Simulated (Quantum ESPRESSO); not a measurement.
# Input and output of a self-consistent single point for CsGa₃ (I-4m2, 12 atoms in the cell) (Quantum ESPRESSO)

Level of theory: LDA (PZ), GBRV 1.5 ultrasoft (LDA) pseudopotentials (plane waves; Quantum ESPRESSO 7.5).

Input as run:

```fortran
&control
 calculation = 'scf'
 prefix = 'csga3'
 outdir = './work'
 pseudo_dir = './'
 tprnfor = .true.
 tstress = .true.
/
&system
 ibrav = 0
 nat = 12
 ntyp = 2
 ecutwfc = 50
 ecutrho = 250
 occupations = 'smearing'
 smearing = 'cold'
 degauss = 0.0073499
/
&electrons
 conv_thr = 1.0e-11
 mixing_beta = 0.5
/
ATOMIC_SPECIES
Cs   132.9055  cs_lda_v1.uspp.F.UPF
Ga    69.7230  ga_lda_v1.4.uspp.F.UPF
ATOMIC_POSITIONS alat
Cs    0.0000000000    0.0000000000    0.0000000000
Ga    0.1353717591    0.3507040391    0.1840879577
Ga    0.0000000000    0.2153322800    0.6842514655
Ga    0.2153322800    0.0000000000    1.0524273810
Ga    0.3507040391    0.1353717591   -0.1840879577
Ga    0.0000000000    0.0000000000    0.8683394233
Ga    0.2006027103    0.3507040391    0.4793233616
Ga    0.0000000000    0.1501013287    0.3890160616
Ga    0.1501013287    0.0000000000    1.3476627849
Ga    0.3507040391    0.2006027103   -0.4793233616
Cs    0.3507040391    0.0000000000    0.6373611367
Cs    0.3507040391    0.0000000000    0.2309782866
K_POINTS automatic
5 5 5  0 0 0
CELL_PARAMETERS angstrom
  -3.1354470000     3.1354470000     7.7633330000
   3.1354470000    -3.1354470000     7.7633330000
   3.1354470000     3.1354470000    -7.7633330000
```

Output (repeated stretches shortened):

```
     Message from routine setup:
     using ibrav=0 with symmetry is DISCOURAGED, use correct ibrav instead
     G-vector sticks info
     --------------------
     sticks:   dense  smooth     PW     G-vecs:    dense   smooth      PW
     Sum        4899    3903   1099               137613    98415   14671

     bravais-lattice index     =            0
     lattice parameter (alat)  =      16.8950  a.u.
     unit-cell volume          =    2060.1732 (a.u.)^3
     number of atoms/cell      =           12
     number of atomic types    =            2
     number of electrons       =       198.00
     number of Kohn-Sham states=          119
     kinetic-energy cutoff     =      50.0000  Ry
     charge density cutoff     =     250.0000  Ry
     scf convergence threshold =      1.0E-11
     mixing beta               =       0.5000
     number of iterations used =            8  plain     mixing
     Exchange-correlation=  SLA  PZ   NOGX NOGC
                           (   1   1   0   0   0   0   0)

     crystal axes: (cart. coord. in units of alat)
               a(1) = (  -0.350704   0.350704   0.868339 )
               a(2) = (   0.350704  -0.350704   0.868339 )
               a(3) = (   0.350704   0.350704  -0.868339 )

     reciprocal axes: (cart. coord. in units 2 pi/alat)
               b(1) = (  0.000000  1.425704  0.575812 )
               b(2) = (  1.425704  0.000000  0.575812 )
               b(3) = (  1.425704  1.425704  0.000000 )

     ./cs_lda_v1.uspp.F.UPF
     Pseudo is Ultrasoft + core correction, Zval =  9.0
     Using radial grid of  905 points,  6 beta functions with:
     Q(r) pseudized with  6 coefficients,  rinner =    1.500   1.500   1.500
                                                       1.500   1.500

     ./ga_lda_v1.4.uspp.F.UPF
     Pseudo is Ultrasoft + core correction, Zval = 19.0
     Using radial grid of  871 points,  6 beta functions with:
     Q(r) pseudized with  8 coefficients,  rinner =    1.250   1.250   1.250
                                                       1.250   1.250

     atomic species   valence    mass     pseudopotential
     Cs                9.00   132.90550     Cs( 1.00)
     Ga               19.00    69.72300     Ga( 1.00)

      8 Sym. Ops. (no inversion) found

   Cartesian axes

     site n.     atom                  positions (alat units)
         1        Cs     tau(   1) = (   0.0000000   0.0000000   0.0000000  )
         2        Ga     tau(   2) = (   0.1353718   0.3507040   0.1840880  )
         3        Ga     tau(   3) = (   0.0000000   0.2153323   0.6842515  )
         4        Ga     tau(   4) = (   0.2153323   0.0000000   1.0524274  )
         5        Ga     tau(   5) = (   0.3507040   0.1353718  -0.1840880  )
         6        Ga     tau(   6) = (   0.0000000   0.0000000   0.8683394  )
         7        Ga     tau(   7) = (   0.2006027   0.3507040   0.4793234  )
         8        Ga     tau(   8) = (   0.0000000   0.1501013   0.3890161  )
         9        Ga     tau(   9) = (   0.1501013   0.0000000   1.3476628  )
        10        Ga     tau(  10) = (   0.3507040   0.2006027  -0.4793234  )
        11        Cs     tau(  11) = (   0.3507040   0.0000000   0.6373611  )
        12        Cs     tau(  12) = (   0.3507040   0.0000000   0.2309783  )

     number of k points=    18  Marzari-Vanderbilt smearing, width (Ry)=  0.0073
                       cart. coord. in units 2pi/alat
        k(    1) = (   0.0000000   0.0000000   0.0000000), wk =   0.0160000
        k(    2) = (   0.2851407   0.2851407   0.0000000), wk =   0.0640000
        k(    3) = (   0.5702814   0.5702814   0.0000000), wk =   0.0640000
   [... 15 lines left out ...]

     Dense  grid:   137613 G-vectors     FFT dimensions: (  90,  90,  90)

     Smooth grid:    98415 G-vectors     FFT dimensions: (  80,  80,  80)

     Initial potential from superposition of free atoms

     starting charge     188.9045, renormalised to     198.0000

     Self-consistent Calculation

     iteration #  1     ecut=    50.00 Ry     beta= 0.50
     Davidson diagonalization with overlap
     ethr =  1.00E-02,  avg # of iterations =  4.5

     total energy              =   -3892.92601463 Ry
     estimated scf accuracy    <      63.44632168 Ry

     iteration #  2     ecut=    50.00 Ry     beta= 0.50
     Davidson diagonalization with overlap
     ethr =  1.00E-02,  avg # of iterations =  3.0
     Minimization algorithm failed to find Fermi energy: reverting to bisection
     Possible cause: smearing is larger than the electronic band-gap.

     total energy              =   -3922.24860843 Ry
     estimated scf accuracy    <      20.56388489 Ry

     iteration #  3     ecut=    50.00 Ry     beta= 0.50
     Davidson diagonalization with overlap
     ethr =  1.00E-02,  avg # of iterations =  2.0

     total energy              =   -3923.96358631 Ry
     estimated scf accuracy    <       2.17490668 Ry

   [... 9 blocks of this kind left out ...]

     iteration # 13     ecut=    50.00 Ry     beta= 0.50
     Davidson diagonalization with overlap
     ethr =  1.01E-12,  avg # of iterations =  2.0

     total energy              =   -3924.04396738 Ry
     estimated scf accuracy    <          3.6E-11 Ry

     iteration # 14     ecut=    50.00 Ry     beta= 0.50
     Davidson diagonalization with overlap
     ethr =  1.00E-13,  avg # of iterations =  1.3

     End of self-consistent calculation

          k = 0.0000 0.0000 0.0000 ( 12261 PWs)   bands (ev):

   -84.9288 -84.9288 -84.9274 -84.9273 -84.9056 -84.9040 -84.9040 -84.9014
   -84.9008 -84.8990 -84.8962 -84.8962 -84.8936 -84.8919 -84.8916 -84.8916
   -84.8901 -84.8892 -84.8892 -84.8886 -84.8879 -84.8865 -84.8832 -84.8832
   [... 12 lines left out ...]

          k = 0.2851 0.2851 0.0000 ( 12291 PWs)   bands (ev):

   -84.9288 -84.9288 -84.9274 -84.9273 -84.9058 -84.9040 -84.9040 -84.9009
   -84.9008 -84.8991 -84.8965 -84.8965 -84.8935 -84.8923 -84.8920 -84.8914
   -84.8900 -84.8900 -84.8888 -84.8884 -84.8877 -84.8866 -84.8829 -84.8823
   [... 12 lines left out ...]

   [... 16 blocks of this kind left out ...]

     the Fermi energy is     9.1492 ev

!    total energy              =   -3924.04396738 Ry
     estimated scf accuracy    <          4.6E-12 Ry
     smearing contrib. (-TS)   =       0.00004245 Ry
     internal energy E=F+TS    =   -3924.04400982 Ry

     The total energy is F=E-TS. E is the sum of the following terms:
     one-electron contribution =   -3939.93169377 Ry
     hartree contribution      =    2038.82202243 Ry
     xc contribution           =    -520.08867348 Ry
     ewald contribution        =   -1502.84566501 Ry

     convergence has been achieved in  14 iterations

     Forces acting on atoms (cartesian axes, Ry/au):

     atom    1 type  1   force =     0.00000000    0.00000000    0.00000000
     atom    2 type  2   force =     0.00000418    0.00000000    0.01104533
     atom    3 type  2   force =     0.00000000   -0.00000418   -0.01104533
     atom    4 type  2   force =    -0.00000418   -0.00000000    0.01104533
     atom    5 type  2   force =     0.00000000    0.00000418   -0.01104533
     atom    6 type  2   force =     0.00000000    0.00000000   -0.00000000
     atom    7 type  2   force =     0.00462308    0.00000000   -0.00512018
     atom    8 type  2   force =     0.00000000   -0.00462308    0.00512018
     atom    9 type  2   force =    -0.00462308   -0.00000000   -0.00512018
     atom   10 type  2   force =     0.00000000    0.00462308    0.00512018
     atom   11 type  1   force =     0.00000000    0.00000000    0.00692828
     atom   12 type  1   force =     0.00000000    0.00000000   -0.00692828

     Total force =     0.027827     Total SCF correction =     0.000005

          total   stress  (Ry/bohr**3)                   (kbar)     P=      -22.41
  -0.00008815  -0.00000000   0.00000000          -12.97       -0.00        0.00
  -0.00000000  -0.00008815   0.00000000           -0.00      -12.97        0.00
  -0.00000000   0.00000000  -0.00028072           -0.00        0.00      -41.29

   JOB DONE.
```

The run converged in 14 iterations.

The starting cell comes from a database of published, mostly measured structures (it also holds non-ambient and calculated ones), without a prior relaxation at this level. Its lattice was rescaled by a random factor within 2.5 % of one.

Cost on one core of a shared machine: roughly 50 min.
